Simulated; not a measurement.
**CdS: strain along the normal**

CdS (zinc blende, F-43m, 26.022 Å³/atom at rest) under an equal strain ε in the (001) plane with the normal axis free, as in a coherent film. PBE in a plane-wave DFT program (PAW, default set), 420 eV, 10×10×10 Γ-centred mesh, Fermi-Dirac smearing 0.05 eV; ions are relaxed within the symmetry of each cell.

Here s stands for strain and y for normal strain.

```
strain (%)  normal strain (%)
----------  -----------------
-1.50                    2.08
-1.00                    1.39
-0.50                    0.70
0.00                     0.00
0.50                    -0.71
1.00                    -1.42
1.50                    -2.15
3.00                        ?
```

### Question
Fit y against s with a straight line, and predict the withheld value at s = 3.00.

### Answer
Means: s 0, y -0.016. About the means, the sum of products is -9.8600 and the sum of squares of s is 7.0000; the slope is their ratio. Least squares gives y = -0.016 - 1.4086·s. Residuals (row less fit): -0.017, -0.003, 0.012, 0.016, 0.010, 0.005, -0.021; standard error 0.016 (degrees of freedom: 5). The slope, -1.41 ± 0.01, is the elastic response of the normal axis, −2C12/C11 for this plane. At the withheld row, y = -0.016 - 1.4086 × 3.0 = -4.242%. The calculation gives -4.36%, 0.118% below the prediction (1.8 % of the range of y in the table). The row lies outside the fitted rows, so this is an extrapolation. From the scatter of the fitted rows alone, a prediction at this place has a standard error of 0.025%, so the miss is 4.7 times that.

One order more, fitted to all 13 runs of the series, follows each within 0.01, so the miss is the next term of a smooth law. CdS is here a metastable form; wurtzite is the usual one. Rows are the converged runs of the series near zero and its far end; series whose fitted rows scatter by over a few per cent of the range, as at a crossing or softening among them, aren't shown in this form. Most that stay on the fit to the last digits aren't either.
